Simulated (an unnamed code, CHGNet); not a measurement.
**Zr2Si (I4/mcm, No. 140, 6 atoms in the cell; start mp-1278): properties by level of theory**

```csv
level (code),lattice parameter a (Å),c axis length (Å)
CHGNet-r²SCAN,6.415,5.735
PBEsol (unnamed code),6.554,5.268
r²SCAN (unnamed code),6.629,5.300
```

Caveats: the relaxation could not lower the start's symmetry, so the cell can be a saddle point above a distorted one (CHGNet-r²SCAN, PBEsol, r²SCAN). The unnamed code's density-functional and Hartree–Fock values are scalar-relativistic unless marked +SOC, with PAW data made under PBE.

Computed values are for the static lattice.

A start named mp-… is a Materials Project structure, which need not be a measured phase.

The unnamed code is a program for electronic structure.
